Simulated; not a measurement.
**Effect of uniaxial strain ε_zz = +2.81 % on PbI2**

Start from PbI2 in the CdI2 type structure (space group P-3m1, No. 164; a = 4.5599 Å, c = 7.0539 Å). Axes: x lies along a and z along c of the hexagonal cell.

It is then changed as follows: uniaxial strain ε_zz = +2.81 %, all other strain components held at zero; the atoms relax in the strained cell.

Computed with r2SCAN+rVV10, PAW, 500 eV (no spin-orbit coupling). Settings: 8×8×5 k-points, 0.05 eV Fermi–Dirac smearing.

Volume per atom: 43.53 Å³ (base 42.34 Å³)
Space group: P-3m1 (No. 164) (base P-3m1 (No. 164))
Shortest interatomic distance: 3.243 Å (base 3.236 Å)
Energy relative to the base (free energy F): +1.7 meV/atom
Pressure (mean of the normal stresses, compression positive): -0.28 GPa (base 0.00 GPa)
Band gap: 2.68 eV (base 2.58 eV)
Gap character: direct at A (base direct at A)
Electron mass: 1.3 mₑ along k, 0.25 mₑ across (at A) (base 1.3 mₑ along k, 0.24 mₑ across (at A))
Largest internal atomic displacement: 0.040 Å
Stress (xx, yy, zz, yz, xz, xy; compression positive): (-0.20, -0.20, -0.44, 0.00, 0.00, 0.00) GPa

Final structure:

```
PbI2
1.0
    4.55992     0.00000     0.00000
   -2.27996     3.94900     0.00000
    0.00000     0.00000     7.25213
Pb I
1 2
Direct
  0.00000   0.00000   0.00000
  0.33333   0.66667   0.26114
  0.66667   0.33333   0.73886
```

Spin-orbit coupling, missing from the scalar runs, can matter with I and Pb. Effective masses come from finite differences of ±0.01 Å⁻¹. Along k means along the line from Γ to the band edge. Stability against distortions was not tested.
